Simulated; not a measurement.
Adsorption energy and surface dipole of O on the 1x1 (001) surface of tetragonal MoSi2 (cut with top plane Si), one in a 2x2 cell, started at the site 'bridge Si-Si (span 3.2 Å)', worked from the runs' numbers; total energies count from the potentials' own zero.

Host crystal: tetragonal MoSi2, a metal or without a clear band gap (PBE).

The numbers are results of PBE (plane waves to 420 eV, PAW), not measurements.

Model: 25-atom slab, 6.3 Å thick at the start under the adsorbate (thin: gaps and levels are the slab's own), 5x5x1 mesh, Fermi-Dirac 0.1 eV, dipole correction, 12 atoms held, the rest relaxed; symmetry of the start imposed; no spin, no spin-orbit, no U, no dispersion correction. At the end it is bonded to 2 Si. In PBE it is, or lies within 0.03 eV of, the lowest of the starts that converged.

```tsv
quantity	value
slab with the adsorbate	-50388.955 eV
clean slab, same cell and mesh	-49821.274 eV
reference, ½ O2(g)	-564.968 eV
area of the cell	41.40 Å²
change of the step from the bottom to the top vacuum level	0.381 eV
```

### Question
What is the adsorption energy against this reference?

### Answer
E(slab + adsorbate) − E(slab) − E(reference) = -2.71 eV, so in this state the adsorbate is more stable than in the reference, at a coverage of 2.42 a nm².

### Question
What dipole does adsorption add to the slab along the outward normal (Helmholtz relation, ε₀ = 0.005526 e/(V·Å))?

### Answer
p = −ε₀·A·ΔV = -0.087 e·Å = -0.42 D; its negative end points to the vacuum, which raises the vacuum level.
